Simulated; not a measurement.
The parent structure is SnO₂ in the rutile structure (space group P4_2/mnm, No. 136; a = 4.828 Å, c = 3.238 Å). Axes: x, y, z lie along a, b, c of the conventional cell.

The values are results of Kohn–Sham DFT with the PBE functional, run with PAW and 420 eV plane waves, spin-orbit coupling left out, not measurements.

For the base:

| Property | Value |
|---|---|
| Electron mass | 0.16 mₑ along c, 0.17 mₑ across (at Γ) |
| Band gap | 0.68 eV |
| Pressure | 0.00 GPa |

One thing is altered: tensor shear ε_xz = +1.00 % (engineering shear γ = 0.0200); the atoms relax in the strained cell.

**Question.** What does the calculation give for the electron mass, band gap, energy relative to the base and pressure after the change?

**Answer.** The electron mass becomes 0.16 mₑ along z, 0.17 mₑ across (at Γ) (base: 0.16 mₑ along c, 0.17 mₑ across (at Γ)); the band gap is still 0.68 eV; the energy increases by 1.3 meV/atom; the pressure (mean of the normal stresses, compression positive) is nearly the same (0.00 GPa against 0.03 GPa).

Effective masses come from finite differences of ±0.01 Å⁻¹. Stability against distortions was not tested.
